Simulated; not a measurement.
Given:

End structure of monolayer 1H WS2 under -2 % biaxial strain:

```xyz
3
Lattice="3.1237 0.0000 0.0000 -1.5618 2.7052 0.0000 0.0000 0.0000 22.5000" Properties=species:S:1:pos:R:3 pbc="T T T"
W      0.0000     1.8034    11.2500
S      1.5618     0.9017    12.8442
S      1.5618     0.9017     9.6558
```

Slab: 3 atoms; k 12x12x1, smearing 0.025 eV, dipole-corrected; all atoms relaxed; held to the start's symmetry, so lower structures may exist; no spin, no spin-orbit, no U.

**Question.** What highest filled level below the top vacuum level does the program with PBE give?

**Answer.** 5.63 eV

**Question.** Give the gap of the slab on its k-mesh at the level PBE.

**Answer.** 1.91 eV
